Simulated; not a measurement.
Start from BeS in the zinc blende structure (space group F-43m, No. 216; a = 4.8757 Å). Axes: x, y, z lie along the cube axes.

Calculations: PBE/PAW, without spin-orbit coupling, earlier PAW set.

A first run, uniaxial strain ε_xx = −1.09 %, gives secant values C11 ≈ 160 GPa and C12 ≈ 63 GPa from its stress. A second run applies isotropic strain −0.90 %.

### Question
What does linear elasticity predict for the bulk modulus −ΔP/(ΔV/V₀) in the second run, and what does the run give?

### Answer
Linear elasticity: (C11 + 2 C12)/3 = 95 GPa. The run gives 99 GPa; any difference comes from nonlinear terms at these strains and numerical noise.

Stability against distortions was not tested.
